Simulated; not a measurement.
ScAl3 (1 1 0) on alpha cristobalite (1 0 0) (film strained to the substrate, started from cuts of the bulks and a machine-learned relaxation; slabs Si20O44 and Sc12Al30, which can lie off the formulas)

A periodic stack without vacuum, ScAl3 (1 1 0) on alpha cristobalite (1 0 0) (film strained to the substrate, started from cuts of the bulks and a machine-learned relaxation; slabs Si20O44 and Sc12Al30, which can lie off the formulas): substrate slab Si20O44, film Sc12Al30, surface cells [[0, -1], [2, -1]] and [[1, -1], [3, 0]], film strained by -0.2 and +1.1 %, outermost planes O/O and AlSc/AlSc as cut, which need not be the usual terminations and can put a slab off its formula.

The start was prepared with a machine-learned potential, and the result is one local minimum, with the in-plane cell held and forces under 0.04 eV/Å; the film can end far from its bulk form.

These are PBE (plane waves to 420 eV, PAW) values and carry that method's errors. Spin–orbit coupling is left out; the runs are not spin-polarised; PBE gaps are too small against experiment. Its k-point mesh 5×3×1, Fermi–Dirac width 0.05 eV.

The interface area comes out as 72.2 Å² and the period is 24.96 Å. The heights between the nearest atoms of the two slabs at the two interfaces comes out as 1.10 and 0.58 Å, the O–Sc contacts across the interfaces within 1.22 times the sum of covalent radii is 9, mean 2.08 Å and the Sc–Si contacts across the interfaces within 1.22 times the sum of covalent radii is 8, mean 3.29 Å. The Al–O contacts across the interfaces within 1.22 times the sum of covalent radii is 4, mean 1.86 Å.

```yaml
crystal:
  lattice:
    - [7.09734, -0.00220, 0.15114]
    - [7.09371, 10.15845, 0.49387]
    - [1.73372, 2.14004, 25.09217]
  atoms:
    - { symbol: Si, position: [0.05674, 0.14600, 0.09706] }
    - { symbol: Si, position: [0.60334, 0.65072, 0.09798] }
    - { symbol: Si, position: [0.09893, 0.37433, 0.10108] }
    - { symbol: Si, position: [0.58499, 0.91109, 0.08785] }
    - { symbol: O, position: [0.01065, 0.19507, 0.03206] }
    - { symbol: O, position: [0.40721, 0.68993, 0.05686] }
    - { symbol: O, position: [0.07094, 0.25334, 0.12342] }
    - { symbol: O, position: [0.66878, 0.75984, 0.08901] }
    - { symbol: O, position: [0.26201, 0.32990, 0.04644] }
    - { symbol: O, position: [0.61325, 0.97886, 0.02839] }
    - { symbol: O, position: [0.84663, 0.50928, 0.08820] }
    - { symbol: O, position: [0.30987, 0.00601, 0.10118] }
    - { symbol: O, position: [0.86510, 0.13013, 0.12904] }
    - { symbol: O, position: [0.52581, 0.64029, 0.16070] }
    - { symbol: O, position: [0.22556, 0.38816, 0.14695] }
    - { symbol: O, position: [0.73413, 0.91924, 0.12968] }
    - { symbol: Si, position: [0.11720, 0.06735, 0.28664] }
    - { symbol: Si, position: [0.60491, 0.56798, 0.30887] }
    - { symbol: Si, position: [0.32322, 0.39851, 0.20029] }
    - { symbol: Si, position: [0.81388, 0.89290, 0.19129] }
    - { symbol: Si, position: [0.09807, 0.31975, 0.30056] }
    - { symbol: Si, position: [0.62158, 0.81433, 0.29167] }
    - { symbol: Si, position: [0.80137, 0.13554, 0.19359] }
    - { symbol: Si, position: [0.32859, 0.65078, 0.20225] }
    - { symbol: O, position: [0.02896, 0.08640, 0.22627] }
    - { symbol: O, position: [0.41079, 0.62430, 0.26357] }
    - { symbol: O, position: [0.18004, 0.17364, 0.28872] }
    - { symbol: O, position: [0.69445, 0.66335, 0.30652] }
    - { symbol: O, position: [0.20256, 0.37887, 0.25482] }
    - { symbol: O, position: [0.69682, 0.82915, 0.22942] }
    - { symbol: O, position: [0.81918, 0.41895, 0.29862] }
    - { symbol: O, position: [0.34531, 0.91767, 0.29855] }
    - { symbol: O, position: [0.72018, 0.03620, 0.21031] }
    - { symbol: O, position: [0.27456, 0.54410, 0.19321] }
    - { symbol: O, position: [0.91673, 0.08882, 0.32908] }
    - { symbol: O, position: [0.50077, 0.56246, 0.36817] }
    - { symbol: O, position: [0.59868, 0.28565, 0.20426] }
    - { symbol: O, position: [0.09254, 0.79880, 0.19333] }
    - { symbol: O, position: [0.18838, 0.30460, 0.35980] }
    - { symbol: O, position: [0.75923, 0.84158, 0.32955] }
    - { symbol: Si, position: [0.10311, 0.01301, 0.49337] }
    - { symbol: Si, position: [0.59993, 0.49839, 0.50276] }
    - { symbol: Si, position: [0.31269, 0.32977, 0.40271] }
    - { symbol: Si, position: [0.80864, 0.84045, 0.39158] }
    - { symbol: Si, position: [0.10465, 0.25596, 0.50429] }
    - { symbol: Si, position: [0.59843, 0.75585, 0.49029] }
    - { symbol: Si, position: [0.81681, 0.08902, 0.38982] }
    - { symbol: Si, position: [0.29576, 0.57773, 0.40772] }
    - { symbol: O, position: [0.01221, 0.04869, 0.43180] }
    - { symbol: O, position: [0.38680, 0.52838, 0.46943] }
    - { symbol: O, position: [0.19810, 0.10454, 0.49909] }
    - { symbol: O, position: [0.64825, 0.61121, 0.48563] }
    - { symbol: O, position: [0.24904, 0.29764, 0.46385] }
    - { symbol: O, position: [0.65320, 0.80638, 0.43119] }
    - { symbol: O, position: [0.83030, 0.35473, 0.49098] }
    - { symbol: O, position: [0.32354, 0.85832, 0.50209] }
    - { symbol: O, position: [0.74105, 0.98625, 0.39945] }
    - { symbol: O, position: [0.21845, 0.48577, 0.39197] }
    - { symbol: O, position: [0.90450, 0.03908, 0.53691] }
    - { symbol: O, position: [0.54906, 0.48471, 0.56766] }
    - { symbol: O, position: [0.59029, 0.23801, 0.39537] }
    - { symbol: O, position: [0.08130, 0.73196, 0.40311] }
    - { symbol: O, position: [0.13123, 0.27221, 0.56667] }
    - { symbol: O, position: [0.75737, 0.74013, 0.53675] }
    - { symbol: Sc, position: [0.82919, 0.70306, 0.61187] }
    - { symbol: Sc, position: [0.84315, 0.02865, 0.61276] }
    - { symbol: Sc, position: [0.83951, 0.36107, 0.62263] }
    - { symbol: Al, position: [0.33575, 0.86028, 0.62934] }
    - { symbol: Al, position: [0.34001, 0.19309, 0.62228] }
    - { symbol: Al, position: [0.33355, 0.53336, 0.62223] }
    - { symbol: Sc, position: [0.33917, 0.49235, 0.73867] }
    - { symbol: Sc, position: [0.33323, 0.82729, 0.74417] }
    - { symbol: Sc, position: [0.32631, 0.16372, 0.73742] }
    - { symbol: Al, position: [0.08722, 0.76295, 0.67631] }
    - { symbol: Al, position: [0.08395, 0.09152, 0.68077] }
    - { symbol: Al, position: [0.08730, 0.43259, 0.67605] }
    - { symbol: Al, position: [0.58155, 0.93067, 0.67599] }
    - { symbol: Al, position: [0.58522, 0.26056, 0.67711] }
    - { symbol: Al, position: [0.58520, 0.59891, 0.68025] }
    - { symbol: Al, position: [0.83837, 0.66192, 0.73544] }
    - { symbol: Al, position: [0.82895, 0.99575, 0.73693] }
    - { symbol: Al, position: [0.83407, 0.32660, 0.73965] }
    - { symbol: Sc, position: [0.83532, 0.29312, 0.85542] }
    - { symbol: Sc, position: [0.82968, 0.62874, 0.84961] }
    - { symbol: Sc, position: [0.82531, 0.96172, 0.85428] }
    - { symbol: Al, position: [0.58173, 0.55917, 0.79670] }
    - { symbol: Al, position: [0.57903, 0.89783, 0.79721] }
    - { symbol: Al, position: [0.58096, 0.22707, 0.79713] }
    - { symbol: Al, position: [0.08084, 0.72798, 0.79633] }
    - { symbol: Al, position: [0.08106, 0.06210, 0.79872] }
    - { symbol: Al, position: [0.08498, 0.39256, 0.79589] }
    - { symbol: Al, position: [0.33350, 0.46142, 0.85605] }
    - { symbol: Al, position: [0.32381, 0.79415, 0.85853] }
    - { symbol: Al, position: [0.33075, 0.12595, 0.85903] }
    - { symbol: Sc, position: [0.32628, 0.17761, 0.00532] }
    - { symbol: Sc, position: [0.31510, 0.43071, 0.97583] }
    - { symbol: Sc, position: [0.32976, 0.74840, 0.98102] }
    - { symbol: Al, position: [0.07786, 0.36541, 0.91212] }
    - { symbol: Al, position: [0.06865, 0.69702, 0.91691] }
    - { symbol: Al, position: [0.08105, 0.02492, 0.91957] }
    - { symbol: Al, position: [0.58560, 0.52332, 0.91801] }
    - { symbol: Al, position: [0.56824, 0.86190, 0.91475] }
    - { symbol: Al, position: [0.58457, 0.19562, 0.91544] }
    - { symbol: Al, position: [0.82964, 0.26104, 0.97081] }
    - { symbol: Al, position: [0.82239, 0.60380, 0.96369] }
    - { symbol: Al, position: [0.81373, 0.93457, 0.96955] }
```
